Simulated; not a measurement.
BP (R3m), PBE with spin-orbit coupling, rigid bands run with an electronic-structure code: Condition of this run: uniaxial stress along [111] of -20 GPa (compression positive) (the target of the relaxation). band gap 0.99 eV, N_c = 7.72e19 cm⁻³ and N_v = 1.30e19 cm⁻³ at 300 K, conductivity masses of 0.364 mₑ (electrons) and 0.387 mₑ (holes), both averaged over directions: under this stress electrons are lighter and holes heavier along [111] than across it. Take k_BT = 0.02585 eV.

Q: A film of it is 3 nm thick. Estimate the confinement energies in an infinite well.

A: ħ²π²/(2m t²) = 0.376 eV·nm²/(m/mₑ × t²) gives 115 meV for electrons and 108 meV for holes, so the gap would widen to about 1.21 eV. Finite barriers and nonparabolic bands lower this, and with several valleys or bands the heaviest mass along the normal sets the lowest level, not this average.

Q: Find the intrinsic carrier density and the intrinsic Fermi level.

A: n_i = √(N_c N_v) exp(−E_g/2k_BT) = 3.17e19 × exp(−19.15) = 1.5e11 cm⁻³. The level lies (k_BT/2) ln(N_v/N_c) = -23 meV from mid-gap (positive towards the conduction band). Each 0.1 eV added to the gap lowers n_i by a factor of 6.9.

Q: What thermal injection velocity √(2k_BT/πm) limits a ballistic channel?

A: 8.92e6 cm/s for electrons and 8.65e6 cm/s for holes, a ratio of √(m_h/m_e) = 1.03, for dilute carriers and the direction-averaged masses. In a real channel the velocities and their ratio depend on its direction to [111].

Rigid, parabolic bands with the computed gap; masses take one relaxation time for all states. Geometry: cell and atoms relaxed with PBEsol.
